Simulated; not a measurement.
## How the equilibrium lattice constant a of antifluorite Na₂Te moves with the method

No measured value is used here.

### Question
Put these levels in order of the equilibrium lattice constant a that they give for antifluorite Na₂Te, smallest first: Hartree–Fock, PBE-D3(BJ), r²SCAN+SOC.

### Answer
PBE-D3(BJ) (7.173 Å), r²SCAN+SOC (7.279 Å), Hartree–Fock (7.476 Å)

Cutoffs and k meshes differ between the levels. The program's density-functional and Hartree–Fock values are scalar-relativistic unless marked +SOC, with PAW data made under PBE.
